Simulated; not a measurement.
The parent structure is SnTe in the rock salt structure (space group Fm-3m, No. 225).

```yaml
crystal:
  lattice:
    - [0.00000, 3.20463, 3.20463]
    - [3.20463, 0.00000, 3.20463]
    - [3.20463, 3.20463, 0.00000]
  atoms:
    - { symbol: Sn, position: [0.00000, 0.00000, 0.00000] }
    - { symbol: Te, position: [0.50000, 0.50000, 0.50000] }
```

Cartesian axes are those of the cell as printed.

Level of theory: PBE, PAW, cutoff 420 eV, no spin-orbit coupling.

For the base:

The shortest interatomic distance is 3.205 Å.

The change: the cell is compressed by 3.00 % along z with no lateral relaxation, atoms relaxed at fixed cell.

Estimate the effect on the energy relative to the base, shortest interatomic distance and stress.

The energy goes up by 12 meV/atom; the shortest interatomic distance drops by 0.0961 Å (3.205 Å → 3.108 Å); the stress (xx, yy, zz, yz, xz, xy; compression positive) amounts to (0.09, 0.09, 4.18, 0.00, 0.00, 0.00) GPa.

The cells carry an imposed strain or load. Stability against distortions was not tested.
